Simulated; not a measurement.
## Cohesive energy of SrSnO₃ (Pm-3m, No. 221, 5 atoms in the cell; start mp-546973; a measured phase of this formula has another space group) at several levels of theory

No measured value is used here.

| level (code) | value (eV/atom) | cell (Å³/atom) |
|---|---|---|
| LDA | 5.99 | 12.97 |
| PBE | ___ | 13.85 |
| PBEsol | 5.38 | 13.37 |
| r²SCAN | 5.17 | 13.38 |

### Question
Complete the blanks.

### Answer

- PBE, value (eV/atom): 4.98

Free atoms are spin-polarised, in the lowest state found; at levels without +SOC their spin–orbit coupling is left out.  Density-functional levels without +SOC have no spin–orbit coupling, which shifts binding energies of heavy elements. LDA, PBE, PBEsol, r²SCAN: the relaxation could not lower the start's symmetry, so the cell can be a saddle point above a distorted one. Each level is taken at its own relaxed cell. Cutoffs differ between the levels. The program's density-functional and Hartree–Fock values are scalar-relativistic unless marked +SOC, with PAW data made under PBE.

A start named mp-… is a Materials Project structure, which need not be a measured phase.
